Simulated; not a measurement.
The parent structure is BeSe in the zinc blende structure (space group F-43m, No. 216; a = 5.178 Å). Axes: x, y, z lie along the cube axes.

(Cell as relaxed with PBE.)

Levels (PAW, earlier PAW set): PBE (420 eV, no SOC); PBEsol (420 eV, spin-orbit coupling left out).

Each level relaxes its own structure.

```
base                      PBE    PBEsol
-------------------  --------  --------
volume per atom      17.35 Å³  16.86 Å³
lattice parameter a   5.178 Å   5.129 Å
band gap              2.67 eV   2.47 eV
```

Perturbation: biaxial strain −3.91 %, plane normal [111], relaxed out of plane (Cartesian); in-plane vectors clamped, the third vector and the atoms free.

```tsv
quantity	PBE	PBEsol
out-of-plane strain	+1.56 %	+1.67 %
shortest interatomic distance	2.182 Å	2.164 Å
mean in-plane stress (compression positive)	+8.4 GPa	+8.6 GPa
band gap	2.31 eV	2.07 eV
```

PBE's out-of-plane strain lies 0.11 % below PBEsol's; PBE's shortest interatomic distance lies 0.018 Å above PBEsol's (0.8 %); PBE's in-plane stress lies 0.28 GPa below PBEsol's; PBE's band gap lies 0.24 eV above PBEsol's. Neither level is exact; PBEsol is the comparison here, not a measurement.

No phonon test of stability was made.
